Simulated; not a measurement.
## Point defects in ZrN

Start from an 8-atom supercell of ZrN in the rock salt structure (space group Fm-3m, No. 225) at its relaxed geometry.

```
ZrN
1.0
   -4.59522     0.00000     0.00000
    0.00000     0.00000     4.59522
    0.00000     4.59522     0.00000
N Zr
4 4
Direct
  0.00000   0.00000   0.00000
  0.50000   0.00000   0.50000
  0.50000   0.50000   0.00000
  0.00000   0.50000   0.50000
  0.50000   0.50000   0.50000
  0.00000   0.50000   0.00000
  0.00000   0.00000   0.50000
  0.50000   0.00000   0.00000
```

One neutral defect a cell, atoms relaxed at fixed cell.

All numbers come from PBE, no spin-orbit coupling, earlier PAW set.

```json
[
 {"variant": "perfect supercell", "pressure": "0.0 GPa", "largest displacement of a host atom from its site in the perfect cell": "–"},
 {"variant": "H interstitial (started 1.99 Å from the nearest host atom)", "pressure": "7.1 GPa", "largest displacement of a host atom from its site in the perfect cell": "0.13 Å"},
 {"variant": "Li interstitial (started 1.80 Å from the nearest host atom)", "pressure": "18.8 GPa", "largest displacement of a host atom from its site in the perfect cell": "0.20 Å"},
 {"variant": "Zr interstitial (started 1.80 Å from the nearest host atom)", "pressure": "80.2 GPa", "largest displacement of a host atom from its site in the perfect cell": "0.34 Å"},
 {"variant": "N interstitial (started 1.99 Å from the nearest host atom), symmetric start", "pressure": "31.9 GPa", "largest displacement of a host atom from its site in the perfect cell": "0.25 Å"},
 {"variant": "N vacancy", "pressure": "-0.3 GPa", "largest displacement of a host atom from its site in the perfect cell": "0.00 Å"}
]
```

The cell is small, so the values are those of an ordered compound at a high defect concentration; dilute-limit values will differ. The N vacancy's zero displacement is forced by symmetry: each Zr atom beside the vacancy sits midway between two of its periodic images, so it can't relax as it would in a larger cell. Defects with a symmetric start kept the site's symmetry and may sit on a saddle; the others started slightly shaken. The final runs are not spin-polarised. An odd electron count without spin: Zr4HN4, LiZr4N4, Zr4N5 and Zr4N3.
